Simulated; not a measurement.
A stack in vacuum: 2 layers of MoS2, twisted by 21.8° from the antiparallel setting (MoS2 trigonal-prismatic (1H)).

Computed with PBE+D3(BJ) (plane waves to 420 eV, PAW). Scalar-relativistic, without spin–orbit coupling; the runs are not spin-polarised; PBE gaps are too small against experiment. Its k-point mesh 4×4×1, Fermi–Dirac width 0.01 eV. A dipole correction is on.

Predict its spacing, binding and gap.

The gap between facing atomic planes comes out as 3.19 Å and the step of the vacuum level across the stack (top less bottom) comes out as 0.00 eV. The interaction energy of the frozen layers is -26.1 meV/Å² and the interaction energy without the D3 term at this geometry is +6.5 meV/Å². The PBE gap over the mesh and listed points off it is 1.40 eV and the valence and conduction edges under the vacuum level of the lower face is 5.55 and 4.15 eV.
